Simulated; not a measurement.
KYTe₂ (R-3m, No. 166, 4 atoms in the cell; start mp-16763) was calculated with PBEsol (plane waves, PAW).

Run with plane-wave cutoff 500 eV, 10×10×10 k mesh, Fermi–Dirac smearing 0.05 eV, scalar-relativistic PAW data made under PBE.

Cell (relaxed at this level):

```yaml
crystal:
  lattice:
    - [2.20964, 1.27573, 8.10259]
    - [-2.20964, 1.27573, 8.10259]
    - [0.00000, -2.55147, 8.10259]
  atoms:
    - { symbol: K, position: [0.50000, 0.50000, 0.50000] }
    - { symbol: Y, position: [0.00000, 0.00000, 0.00000] }
    - { symbol: Te, position: [0.26318, 0.26318, 0.26318] }
    - { symbol: Te, position: [0.73682, 0.73682, 0.73682] }
```

Q: What does this level give for the band gap?

A: 
* **band gap**: 1.14 eV (on the SCF k mesh)

Note: the relaxation could not lower the start's symmetry, so the cell can be a saddle point above a distorted one.

Spin–orbit coupling is not included; with these elements it can move the gap by several tenths of an eV or more.

Computed values are for the static lattice.

Cost on a shared machine: around 2.4 core-minutes (rough).

A start named mp-… is a Materials Project structure, which need not be a measured phase.

The program is a quantum-chemistry and plane-wave code.
